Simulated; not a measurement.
Defect: Ru vacancy in SiRu (Pm-3m), neutral cell. Level of theory: PBE, PAW (plane waves to 420 eV).

Input file:

Input:
```yaml
crystal:
  lattice:
    - [8.81030748, 0.0, 0.0]
    - [0.0, 8.81030748, 0.0]
    - [0.0, 0.0, 8.81030748]
  atoms:
    - { symbol: Si, position: [0.1663812, 0.1629692, 0.1682005] }
    - { symbol: Si, position: [0.1669655, 0.1671028, 0.5021644] }
    - { symbol: Si, position: [0.1693574, 0.1694468, 0.8327733] }
    - { symbol: Si, position: [0.1664825, 0.5016346, 0.1643025] }
    - { symbol: Si, position: [0.1671438, 0.5031342, 0.4992634] }
    - { symbol: Si, position: [0.1650044, 0.4993555, 0.8347359] }
    - { symbol: Si, position: [0.1602352, 0.8464585, 0.1570122] }
    - { symbol: Si, position: [0.166334, 0.833071, 0.499853] }
    - { symbol: Si, position: [0.169355, 0.8350096, 0.8322835] }
    - { symbol: Si, position: [0.5017263, 0.1661809, 0.1682403] }
    - { symbol: Si, position: [0.4990553, 0.1641758, 0.500129] }
    - { symbol: Si, position: [0.4995363, 0.1677172, 0.8341401] }
    - { symbol: Si, position: [0.50028, 0.4986489, 0.1663731] }
    - { symbol: Si, position: [0.5022269, 0.5016719, 0.4985086] }
    - { symbol: Si, position: [0.5007546, 0.5015007, 0.8303827] }
    - { symbol: Si, position: [0.4979649, 0.8341407, 0.1656965] }
    - { symbol: Si, position: [0.5004835, 0.8330557, 0.498469] }
    - { symbol: Si, position: [0.5001991, 0.8323388, 0.8355477] }
    - { symbol: Si, position: [0.8350594, 0.1629048, 0.1630872] }
    - { symbol: Si, position: [0.8320534, 0.167416, 0.4988928] }
    - { symbol: Si, position: [0.8344018, 0.1578999, 0.8472798] }
    - { symbol: Si, position: [0.8346436, 0.5002741, 0.1662169] }
    - { symbol: Si, position: [0.8321075, 0.4979069, 0.4982408] }
    - { symbol: Si, position: [0.8356123, 0.4994376, 0.831926] }
    - { symbol: Si, position: [0.8414908, 0.8360766, 0.1737766] }
    - { symbol: Si, position: [0.8342188, 0.8362421, 0.5028174] }
    - { symbol: Si, position: [0.8341426, 0.8440227, 0.8351841] }
    - { symbol: Ru, position: [0.0036913, -0.001188, 0.3220541] }
    - { symbol: Ru, position: [-0.0150401, 0.0042933, 0.6779798] }
    - { symbol: Ru, position: [0.0054335, 0.3223858, 0.0022989] }
    - { symbol: Ru, position: [0.0138134, 0.3314548, 0.3272492] }
    - { symbol: Ru, position: [-0.010676, 0.3324238, 0.6612313] }
    - { symbol: Ru, position: [-0.0024124, 0.667859, 0.0006311] }
    - { symbol: Ru, position: [-0.0177656, 0.6678814, 0.3376656] }
    - { symbol: Ru, position: [0.0158334, 0.6696302, 0.6738395] }
    - { symbol: Ru, position: [0.3209132, -0.0107517, -0.003476] }
    - { symbol: Ru, position: [0.3394719, 0.0012642, 0.325475] }
    - { symbol: Ru, position: [0.3208619, 0.0018076, 0.6617666] }
    - { symbol: Ru, position: [0.3326305, 0.3246799, 0.0141032] }
    - { symbol: Ru, position: [0.3436464, 0.3354295, 0.3470477] }
    - { symbol: Ru, position: [0.3238905, 0.334566, 0.6811521] }
    - { symbol: Ru, position: [0.3308922, 0.6594027, -0.0064826] }
    - { symbol: Ru, position: [0.3138561, 0.6705238, 0.3269859] }
    - { symbol: Ru, position: [0.3489956, 0.6695615, 0.6613108] }
    - { symbol: Ru, position: [0.6724956, 0.0158906, 0.0110043] }
    - { symbol: Ru, position: [0.6742177, -0.0005013, 0.3446663] }
    - { symbol: Ru, position: [0.6587051, -0.00354, 0.6810236] }
    - { symbol: Ru, position: [0.6668676, 0.3425531, -0.0124092] }
    - { symbol: Ru, position: [0.6797174, 0.3318103, 0.31996] }
    - { symbol: Ru, position: [0.6582828, 0.3282991, 0.6556312] }
    - { symbol: Ru, position: [0.6663833, 0.6794877, 0.0010384] }
    - { symbol: Ru, position: [0.6497096, 0.6673507, 0.3302011] }
    - { symbol: Ru, position: [0.6836885, 0.6635848, 0.6668705] }
  symmetry: { detect: false }
basis:
  ecutwfc: 420
  ecutrho_ratio: 4
  xc_grid: 2
kpoints:
  mp_grid: { grid: [2, 2, 2], shift: [0.5, 0.5, 0.5] }
hamiltonian:
  xc: pbe
  dispersion: none
  pseudopotentials: { kind: paw }
scf:
  occupations: { method: fermi_dirac, width: 0.1 }
  n_extra_bands: 40
  lower_state_search: "off"
relax:
  f_tol: 0.025
  max_steps: 70
  adjacent_minimum: "off"
  escape_saddle: false
output:
  forces: true
```

Output (shortened: later set-up and iteration lines, positions, band rows cut):

```
Relaxation: its limit of steps is 70 (relax.max_steps)
WARN dft: RAYON_NUM_THREADS=8 ignored (pool sized by the plan → 8); use --threads N
Pseudopotentials: kind: paw
Pseudopotential: Si, paw, valence charge 4
Pseudopotential: Ru, paw, valence charge 16
Functional definition: PBE
Crystal: 53 atoms, lattice volume = 683.869 Å³
Basis set: ecut = 420 eV, 13301 PW (Γ), exchange–correlation on 120×120×120 points (8 copies of the dense FFT grid, shifted against one another)
Bands: 302, of which v1, the nominal top of the filled ones, is band 262 counted from 1 (261 counted from 0)
Symmetry: 1 space group operations
k-points: 4 of 8 (time reversal used)
Initial density: superposition of atomic densities (neutral atoms: chi_scale 0, normalization atom), corrected by the library's trained network
Initial wavefunctions: pseudopotential atomic-orbital guess
Eigensolver: davidson
Functional: x = pbe(κ = 0.804, μ = 0.2195149727645171), c = pbe(β = 0.06672455060314922)
SCF iter   1: F=—  HF=-170042.580449 eV  |F-HF|=—  |Δ(HF+E_count)|=         —  Δρ=5.10e-3  dr2=9.90e-2  ethr=1.77e-3  ⟨swp⟩=8.0  Hψ=4961  notcnv=0
all-band conjugate gradients solve this SCF's bands
preconditioner: auto → Kerker (q_TF=auto, 2.610 Å⁻¹)
SCF iter   2: F=—  HF=-170042.558807 eV  |F-HF|=—  |Δ(HF+E_count)|=   2.16e-2  Δρ=2.84e-3  dr2=3.22e-2  ethr=1.89e-5  ⟨swp⟩=2.5  Hψ=2035  notcnv=0
SCF iter   3: F=—  HF=-170042.554426 eV  |F-HF|=—  |Δ(HF+E_count)|=   4.38e-3  Δρ=4.12e-4  dr2=1.25e-3  ethr=6.15e-6  ⟨swp⟩=2.0  Hψ=1785  notcnv=0
SCF iter   4: F=—  HF=-170042.553994 eV  |F-HF|=—  |Δ(HF+E_count)|=   4.31e-4  Δρ=1.30e-4  dr2=1.70e-4  ethr=2.39e-7  ⟨swp⟩=2.0  Hψ=2166  notcnv=0
SCF iter   5: F=—  HF=-170042.554011 eV  |F-HF|=—  |Δ(HF+E_count)|=   1.66e-5  Δρ=4.90e-5  dr2=3.55e-5  ethr=3.25e-8  ⟨swp⟩=2.0  Hψ=1785  notcnv=0
SCF iter   6: F=-170042.554025 eV  HF=-170042.554026 eV  |F-HF|=1.48e-6  |Δ(HF+E_count)|=   1.54e-5  Δρ=1.60e-5  dr2=5.94e-6  ethr=2.98e-9  ⟨swp⟩=4.0  Hψ=3941  notcnv=0
SCF 1 converged in 6 iterations: F = -170042.554025 eV  dr2 = 5.94e-6
relax step   1: F+E_penalty+E_count = -170042.55402491 eV  Δ(F+E_penalty+E_count) = +0.000e0 eV  max|allowed force component| = 1.472e0 eV/Å  Δτ_max = 0.0000 Å  (6 SCF iters, dr2 threshold 1.56e-5 eV, accepted)
density extrapolation: transplant  |δρ|_rms = 5.191e-2 e/Å³  SAD shift = 1.492e-1 e/Å³
SCF 2 converged in 6 iterations: F = -170043.433841 eV  dr2 = 1.68e-5
relax step   2: F+E_penalty+E_count = -170043.43384145 eV  Δ(F+E_penalty+E_count) = -8.798e-1 eV  max|allowed force component| = 5.174e-1 eV/Å  Δτ_max = 0.1111 Å  (6 SCF iters, dr2 threshold 1.00e-4 eV, accepted)
density extrapolation: transplant  |δρ|_rms = 5.217e-2 e/Å³  SAD shift = 2.408e-1 e/Å³
SCF 3 converged in 6 iterations: F = -170043.813228 eV  dr2 = 1.03e-6
relax step   3: F+E_penalty+E_count = -170043.81322752 eV  Δ(F+E_penalty+E_count) = -3.794e-1 eV  max|allowed force component| = 5.142e-2 eV/Å  Δτ_max = 0.1182 Å  (6 SCF iters, dr2 threshold 1.67e-5 eV, accepted)
density extrapolation: transplant  |δρ|_rms = 5.245e-2 e/Å³  SAD shift = 1.782e-2 e/Å³
SCF 4 converged in 6 iterations: F = -170043.816766 eV  dr2 = 7.23e-9
relax step   4: F+E_penalty+E_count = -170043.81676556 eV  Δ(F+E_penalty+E_count) = -3.538e-3 eV  max|allowed force component| = 5.315e-3 eV/Å  Δτ_max = 0.0110 Å  (6 SCF iters, accepted)
SCF converged after 6 iterations
Free energy (F): -170043.816766 eV
Harris-Foulkes:  -170043.816766 eV  (|F-HF|=2.68e-9)
Internal energy: -170043.387943 eV  (E = F + TS)
E sigma→0 (E₀):  -170043.602354 eV
Entropy (-TS):   -0.428823 eV (-8.091 meV/atom)
Fermi energy:    18.606119 eV
--- Per-component energies (eV) ---
  E_band       = -2137.271597
  E_kinetic    = 14644.116170
  E_local      = -45320.324618  (includes V_loc(G=0)·N_el)
  E_nonlocal   = 9590.231206
  E_hartree    = 16188.102120
  E_xc         = -6511.513095
  E_vxc        = -7575.458274  (∫ρ·V_xc dr)
  E_paw        = -103837.238039  (= ΣΔE_a)
  E_vpaw       = -5852.036862  (= ΣTr[D̂ρ^β])
  E_aug_tail   = -0.005390  (compensation charges beyond the density's cutoff)
  E_ewald      = -54796.756297
  E_smearing   = -0.428823  (= −TS)
  E_closure    = -0.000000  (closes the sum)
  Σ components = -170043.816766   (vs F -170043.816766, Δ=0.00e0)
  [band-id]    e_kinetic+e_local+e_nonlocal+2·e_hartree+e_vxc+e_vpaw+e_augmentation_tail = -2137.273528   (vs E_band -2137.271597, Δ=-1.93e-3)
--- Forces (eV/Å), atoms counted from 1 ---
  atom   1  Si     0.00311632     0.00294182     0.00373659
  atom   2  Si     0.00092907     0.00063648    -0.00000846
  atom   3  Si     0.00399684     0.00118406    -0.00298156
  atom   4  Si     0.00068430    -0.00101770    -0.00035512
  atom   5  Si     0.00198602    -0.00079568    -0.00018061
  atom   6  Si    -0.00022257    -0.00037381    -0.00162663
  atom   7  Si     0.00428032    -0.00194112     0.00384466
  atom   8  Si    -0.00033098    -0.00148252     0.00078380
  atom   9  Si     0.00200876    -0.00211797    -0.00459903
  atom  10  Si     0.00077921     0.00082197     0.00050541
  atom  11  Si     0.00048616     0.00093695    -0.00020843
  atom  12  Si     0.00076117     0.00010470    -0.00082719
  atom  13  Si     0.00126668     0.00019413     0.00244045
  atom  14  Si    -0.00091961    -0.00044414     0.00010858
  atom  15  Si     0.00008713    -0.00012149    -0.00189403
  atom  16  Si    -0.00006884    -0.00143924     0.00034248
  atom  17  Si    -0.00042982    -0.00247996     0.00073252
  atom  18  Si     0.00067937    -0.00088703    -0.00082429
  atom  19  Si    -0.00367070     0.00224699     0.00310634
  atom  20  Si    -0.00048199     0.00034114     0.00119378
  atom  21  Si    -0.00376490     0.00264742    -0.00493128
  atom  22  Si    -0.00100557     0.00012246     0.00086723
  atom  23  Si    -0.00208983     0.00068223     0.00109344
  atom  24  Si    -0.00066062     0.00077224    -0.00040661
  atom  25  Si    -0.00490533    -0.00325803     0.00242387
  atom  26  Si    -0.00155035    -0.00123884     0.00184821
  atom  27  Si    -0.00376305    -0.00253659    -0.00354662
  atom  28  Ru     0.00059081    -0.00099291     0.00459390
  atom  29  Ru     0.00216113    -0.00075940    -0.00531509
  atom  30  Ru     0.00007667     0.00363239     0.00114778
  atom  31  Ru     0.00001694    -0.00227045    -0.00333872
  atom  32  Ru     0.00092867    -0.00200247     0.00355048
  atom  33  Ru     0.00005969    -0.00118162    -0.00135760
  atom  34  Ru     0.00148683     0.00387841    -0.00378576
  atom  35  Ru    -0.00314489     0.00247608     0.00388432
  atom  36  Ru     0.00287383     0.00162484     0.00238621
  atom  37  Ru    -0.00381567    -0.00078038    -0.00280494
  atom  38  Ru    -0.00130878     0.00010856     0.00282632
  atom  39  Ru    -0.00275548    -0.00085320    -0.00237662
  atom  40  Ru    -0.00378970    -0.00160236    -0.00263966
  atom  41  Ru    -0.00214802    -0.00244637     0.00033565
  atom  42  Ru    -0.00406332     0.00399980     0.00007803
  atom  43  Ru     0.00072120     0.00127400    -0.00062592
  atom  44  Ru    -0.00234000     0.00180222     0.00261882
  atom  45  Ru    -0.00468029    -0.00342723    -0.00257776
  atom  46  Ru     0.00309168     0.00078894    -0.00364009
  atom  47  Ru     0.00450039     0.00058500     0.00291191
  atom  48  Ru     0.00338359    -0.00339185     0.00218344
  atom  49  Ru     0.00084894    -0.00011508    -0.00248205
  atom  50  Ru     0.00214432    -0.00125178     0.00222587
  atom  51  Ru     0.00300879     0.00218745     0.00194692
  atom  52  Ru     0.00503004     0.00382474    -0.00287620
  atom  53  Ru    -0.00007898     0.00139458     0.00249098
  max |Σ_I F_I| component: 4.41e-6 eV/Å
--- Band table ---
  band table: none
--- Relaxed structure (4 steps of the walk, 4 accepted, 0 SCFs on fresh bases) ---
  F+E_penalty+E_count = -170043.81676556 eV   max|allowed force component| = 5.315e-3 eV/Å
```
